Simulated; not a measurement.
A geometry from early in the relaxation of OH on the 1x1 (10-10) surface of wurtzite GaN (cut with top plane Ga + N), one in a 1x1 cell, started at the site 'bridge Ga-Ga-Ga-N-N-N (span 3.3 Å)'.

Host crystal: wurtzite GaN, with a band gap (PBE, scalar-relativistic without spin-orbit coupling).

```yaml
crystal:
  lattice:
    - [3.21848, 0.00000, 0.00000]
    - [0.00000, 5.24310, 0.00000]
    - [0.00000, 0.00000, 28.50000]
  atoms:
    - { symbol: Ga, position: [0.50000, 0.02811, 0.34683] }
    - { symbol: N, position: [0.50000, 0.37330, 0.33765] }
    - { symbol: Ga, position: [0.00000, 0.49269, 0.36591] }
    - { symbol: N, position: [0.00000, 0.86834, 0.36879] }
    - { symbol: Ga, position: [0.00000, 0.00004, 0.43656] }
    - { symbol: N, position: [0.00000, 0.37432, 0.43473] }
    - { symbol: Ga, position: [0.50000, 0.49484, 0.46645] }
    - { symbol: N, position: [0.50000, 0.87236, 0.46737] }
    - { symbol: Ga, position: [0.50000, 0.99484, 0.53355] }
    - { symbol: N, position: [0.50000, 0.37236, 0.53263] }
    - { symbol: Ga, position: [0.00000, 0.50004, 0.56344] }
    - { symbol: N, position: [0.00000, 0.87432, 0.56527] }
    - { symbol: Ga, position: [0.00000, 0.99269, 0.63409] }
    - { symbol: N, position: [0.00000, 0.36834, 0.63121] }
    - { symbol: Ga, position: [0.50000, 0.52811, 0.65317] }
    - { symbol: N, position: [0.50000, 0.87330, 0.66235] }
    - { symbol: O, position: [0.00000, 0.68051, 0.68972] }
    - { symbol: H, position: [0.17089, 0.68051, 0.71779] }
```

Model: 18-atom slab, 9.3 Å thick at the start under the adsorbate (thin: gaps and levels are the slab's own), 6x4x1 mesh, Fermi-Dirac 0.01 eV, dipole correction, one frame; no symmetry held; spin-polarised, no spin-orbit, no U, no dispersion correction.

Which of the free atoms feel forces over three tenths of the largest in PBE, and what are they? Held atoms (counted from 1): 1, 2, 3, 4, 5, 6, 7, 8.



```json
[
 {"atom": "O17", "Fx (eV/Å)": "0.76", "Fy": "-1.82", "Fz": "4.94"},
 {"atom": "N16", "Fx (eV/Å)": "-0.42", "Fy": "3.79", "Fz": "-3.04"},
 {"atom": "N14", "Fx (eV/Å)": "-0.17", "Fy": "-1.31", "Fz": "-2.31"},
 {"atom": "Ga15", "Fx (eV/Å)": "0.05", "Fy": "-1.84", "Fz": "-0.25"},
 {"atom": "Ga13", "Fx (eV/Å)": "0.16", "Fy": "1.41", "Fz": "-0.71"}
]
```
